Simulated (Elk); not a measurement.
## Several settings converged on GaP (R3m, 2 atoms in the cell)

```
GaP
1.0
    0.00000     2.73318     2.73318
    2.73318     0.00000     2.73318
    2.73318     2.73318     0.00000
Ga P
1 1
Direct
  0.00528   0.00528   0.00528
  0.25000   0.25000   0.25000
```

Base method: Elk with PBE, all-electron FP-LAPW, Elk's shipped species files, default APW+lo basis.

Base settings: xctype = 20; rgkmax = 7; stype = 3; swidth = 0.000734986 Ha; ngridk = 3 3 3; rmtscf = 0.89.

**The setting gmaxvr**

The mesh stays at the base's, so the ladder's end is converged at best in this setting alone.

Only quantities that move along the ladder and can be compared are tabulated; the gap is left out on so coarse a mesh.

```csv
gmaxvr,free energy less the last step's (meV/atom)
8 1/bohr,-1.77
10 1/bohr,0.01
12 1/bohr,-0.10
14 1/bohr,-0.10
16 1/bohr,-0.06
20 1/bohr,-0.03
24 1/bohr,0.00
```

Coarsest gmaxvr that holds the free energy within 0.5 meV/atom of the last step, with all finer ones: 10 1/bohr; the step before is off by 1.8 meV/atom.

**The setting lmaxo**

The mesh stays at the base's, so the ladder's end is converged at best in this setting alone.

Only quantities that move along the ladder and can be compared are tabulated; the gap is left out on so coarse a mesh.

| lmaxo | free energy less the last step's (meV/atom) |
|---|---|
| 3 | 18.81 |
| 4 | 2.09 |
| 5 | -0.88 |
| 7 | -0.24 |
| 8 | 0.00 |

Coarsest lmaxo that holds the free energy within 5 meV/atom of the last step, with all finer ones: 4; the step before is off by 19 meV/atom.

On the base run: the starting cell has typed, rounded lattice constants, without a prior relaxation at this level. Its lattice was rescaled by up to half a per cent. One atom was moved a little off its site on purpose. Values depend on the basis (sphere radii, cutoffs, local orbitals), which need not be converged.
